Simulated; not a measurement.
zinc blende BeTe, (110) cell, on its own PBE lattice.

```
CELL_PARAMETERS angstrom
      4.00514     0.00000     0.00000
      0.00000     5.66318     0.00000
      0.00000     0.00000     4.00514
ATOMIC_POSITIONS crystal
  Be 0.00000 0.00000 0.00000
  Te 0.50000 0.25000 0.00000
  Be 0.50000 0.50000 0.50000
  Te 0.00000 0.75000 0.50000
```

Levels used, each named beside its values: PBE (plane waves to 420 eV, PAW); r2SCAN (plane waves to 500 eV, PAW); PBE with spin-orbit coupling (plane waves to 420 eV, PAW); HSE06 (plane waves to 420 eV, PAW); HSE06 with spin-orbit coupling (plane waves to 420 eV, PAW). Geometries and values that name no level are of the first. Values not marked SOC have no spin–orbit coupling. Its k-point mesh 8×6×8, Fermi–Dirac width 0.01 eV. HSE06 ran on meshes of its own (5×4×5, 4×3×4); its edges and gaps are taken over the mesh and over extra points off it, mostly where PBE has its edges.

All levels ran on one geometry.

| level | mesh | gap (eV) | valence edge over the mean potential (eV) | conduction edge (eV) |
|---|---|---|---|---|
| PBE | 8×6×8 | 2.03 | 0.93 | 2.96 |
| r2SCAN | 8×6×8 | 2.38 | 0.77 | 3.15 |
| HSE06 | 5×4×5 | [?] | [?] | [?] |
| PBE+SOC | 8×6×8 | 1.74 | 1.23 | 2.96 |
| HSE06+SOC | 4×3×4 | [?] | [?] | [?] |

Q: What belongs in the gaps?

A: 
- HSE06, gap (eV): 2.70
- HSE06, valence edge over the mean potential (eV): 0.48
- HSE06, conduction edge (eV): 3.18
- HSE06+SOC, gap (eV): 2.39
- HSE06+SOC, valence edge over the mean potential (eV): 0.80
- HSE06+SOC, conduction edge (eV): 3.19

Q: How far does the split-off band lie under the valence top at Γ?

A: 0.94 eV (PBE+SOC), 1.01 eV (HSE06+SOC).
